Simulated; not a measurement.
Take KNbO3 in the cubic perovskite structure (space group Pm-3m, No. 221; a = 3.9962 Å) as the base.

Level of theory: r2SCAN (plane waves to 500 eV, PAW, no spin-orbit coupling).

Base values:

The pressure is 0.01 GPa and the gap character comes out as indirect, R → Γ. The smallest direct gap is 2.63 eV and the band gap is 1.95 eV.

Modification: every lattice vector is stretched by 5.32 %, atoms relaxed at fixed cell.

Question: Estimate the effect on the pressure.

Answer: The pressure shrinks by 21.39 GPa, from 0.01 GPa to -21.38 GPa.

Question: Estimate the effect on the energy relative to the base.

Answer: The energy goes up by 165 meV/atom.

Question: Predict the new gap character.

Answer: The gap character is still indirect, R → Γ.

Question: What does the calculation give for the smallest direct gap after the change?

Answer: The smallest direct gap drops by 0.40 eV (2.63 eV → 2.23 eV).

Question: Estimate the effect on the band gap.

Answer: The band gap shrinks by 0.38 eV, from 1.95 eV to 1.57 eV.

The cells carry an imposed strain or load. Stability against distortions was not tested. Many cubic perovskites are stable only at high temperature; tilts and polar distortions were not tested. This is not the structure that KNbO3 has at room temperature and ambient pressure.

The program is a quantum-chemistry and plane-wave code.
